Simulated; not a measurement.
SiO2 (Fd-3m, No. 227, 6 atoms in the cell; start mp-8352; a measured phase of this formula has another space group), treated with PBE (PAW).

Numerical settings: plane-wave cutoff 520 eV, 8×8×8 k mesh, Fermi–Dirac smearing 0.01 eV, scalar-relativistic PAW data made under PBE.

Cell (relaxed at this level):

```xyz
6
Lattice="0.0000 3.7309 3.7309 3.7309 0.0000 3.7309 3.7309 3.7309 0.0000" Properties=species:S:1:pos:R:3 pbc="T T T"
Si     1.8655     1.8655     1.8655
Si     0.0000     0.0000     0.0000
O      2.7982     2.7982     0.9327
O      2.7982     0.9327     2.7982
O      0.9327     0.9327     0.9327
O      0.9327     2.7982     2.7982
```

### Question
Give the computed bulk modulus B0.

### Answer

bulk modulus B0: 146 GPa

Note: the bulk modulus is −V dP/dV from two relaxed cells at ±2 % in volume; the relaxation could not lower the start's symmetry, so the cell can be a saddle point above a distorted one.

Static lattice: no zero-point or thermal effects.

Computing time: very roughly 11 core-seconds.

A start named mp-… is a Materials Project structure, which need not be a measured phase.

The program is a code for electronic structure.
